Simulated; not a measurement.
An input (PBE, PAW, cutoff 420 eV, no spin-orbit coupling):

Input:
```yaml
crystal:
  lattice:
    - [2.857046862, 0, 0]
    - [1.428523431, 2.4742751623, 0]
    - [0, 0, 15]
  atoms:
    - { symbol: Al, position: [0.3333333333, -0.1666666667, 0.5] }
basis: { ecutwfc: 420, ecutrho_ratio: 4, xc_grid: 2, fft_grid_basis: typed }
kpoints: { mp_grid: { grid: [19, 19, 1] } }
hamiltonian:
  xc: pbe
  dispersion: none
  pseudopotentials: { kind: paw }
scf: { occupations: { method: fermi_dirac, width: 0.05 }, convergence: { dr2_threshold: 0.0000000001 } }
relax: { f_tol: 0.01, max_steps: 50 }
output: { forces: true, stress: true }
checkpoint: { write: state.ck, write_every: 1000 }
```

Task: Which set-up lines will the program print for symmetry, k-points, plane waves at Γ and bands?

Result: Space group P6/mmm (ITA 191) with 24 operations, k-points 40 of 361, 2091 plane waves at Γ, 6 bands.

No symmetry-breaking start was tried, so stability is untested.
